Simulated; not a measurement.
Results of LDA (PAW) for TeO₂ (P4₁2₁2, No. 92).

Settings: plane-wave cutoff 500 eV, 8×8×6 k mesh (along the axes of the cell as run), gaussian smearing 0.02 eV, scalar-relativistic PAW data made under PBE.

Cell (relaxed at this level):

```yaml
crystal:
  lattice:
    - [4.74369, 0.00000, 0.00000]
    - [0.00000, 4.74369, 0.00000]
    - [0.00000, 0.00000, 7.37192]
  atoms:
    - { symbol: Te, position: [0.01293, 0.01293, 0.00000] }
    - { symbol: Te, position: [0.48707, 0.51293, 0.25000] }
    - { symbol: Te, position: [0.98707, 0.98707, 0.50000] }
    - { symbol: Te, position: [0.51293, 0.48707, 0.75000] }
    - { symbol: O, position: [0.13961, 0.24817, 0.19360] }
    - { symbol: O, position: [0.25183, 0.63961, 0.44360] }
    - { symbol: O, position: [0.86039, 0.75183, 0.69360] }
    - { symbol: O, position: [0.74817, 0.36039, 0.94360] }
    - { symbol: O, position: [0.63961, 0.25183, 0.55640] }
    - { symbol: O, position: [0.75183, 0.86039, 0.30640] }
    - { symbol: O, position: [0.36039, 0.74817, 0.05640] }
    - { symbol: O, position: [0.24817, 0.13961, 0.80640] }
```

Problem. Estimate the band gap that the calculation returns.

Solution. 
- band gap = 2.93 eV (on the SCF k mesh)

Note: the volume lies 6 % below that of the published cell.

Spin–orbit coupling is not included.

The computed numbers hold no vibrational or temperature effects.
